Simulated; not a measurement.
Base system: Ir in the fcc (Cu type) structure (space group Fm-3m, No. 225; a = 3.871 Å). Axes: x, y, z lie along the cube axes.

Perturbation: biaxial strain +1.28 %, plane normal [001], relaxed out of plane (Cartesian); in-plane vectors clamped, the third vector and the atoms free.

Levels (PAW): PBE (420 eV, no spin-orbit coupling); PBE+SOC (420 eV, noncollinear with spin-orbit coupling).

The geometry is relaxed with PBE.

| Quantity | Result |
|---|---|
| PBE pressure | -5.1 GPa |

Task: What does PBE+SOC give at this geometry for the pressure?

Result: The pressure goes up by 0.8 GPa, from -5.1 GPa to -4.3 GPa.

Single points use the geometry relaxed with PBE. The spin-orbit shifts are approximate. No phonon test of stability was made. The runs without spin-orbit coupling are not spin-polarised.
